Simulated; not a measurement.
# Computed paths: interstitial La in monoclinic HfO2, charge state +3

System: interstitial La in monoclinic HfO2 (charge state +3). These are PBE, PAW (plane waves to 420 eV) values and carry that method's errors.

96-site cell at the relaxed PBE lattice, the Γ point alone, smearing 0.01 eV, spin-restricted, no finite-size correction. Energies are static. Spin-orbit coupling is left out. The charge state is imposed; whether it is stable for some Fermi level was not computed. Sites that were not tried may lie lower.

Barriers: single points on a 2×2×2 k-point mesh shifted by half a step at the bands' geometries.

```tsv
Route	Start site over the lowest site run (eV)	Hop (Å)	Forward barrier (eV)	Backward barrier (eV)	Neighbours at the start	Neighbours at the saddle	Saddle order	Forward, on the band's own sampling (eV)
one La atom jumps by itself	0.00	1.22	0.43	0.43	Hf at 2.72; O at 2.19, O at 2.21, O at 2.29, 2 O at 2.32, O at 2.61, O at 2.70 Å	2 Hf at 2.79; 4 O at 2.23, 2 O at 2.60 Å	inconclusive, on a symmetry element	0.43
several atoms move together, La the farthest	0.00	3.53	3.72	3.72	Hf at 2.72; O at 2.19, O at 2.21, O at 2.29, 2 O at 2.32, O at 2.61, O at 2.70 Å	O at 2.05, O at 2.17, O at 2.22, O at 2.29 Å	inconclusive	3.72
```

Paths come from CI-NEB runs. Of the routes that converged and passed our checks, the lowest saddle point lies 0.43 eV above the lowest of the sites run (one La atom jumps by itself); other sites, such as split forms, and other routes may lie lower. This short hop only takes La back and forth between two neighbouring equivalent sites, so by itself it gives no long-range diffusion; of the two routes here, only the one at 3.72 eV leaves that pair. A band can be held on a symmetry element, so unchecked saddle points there may be too high.
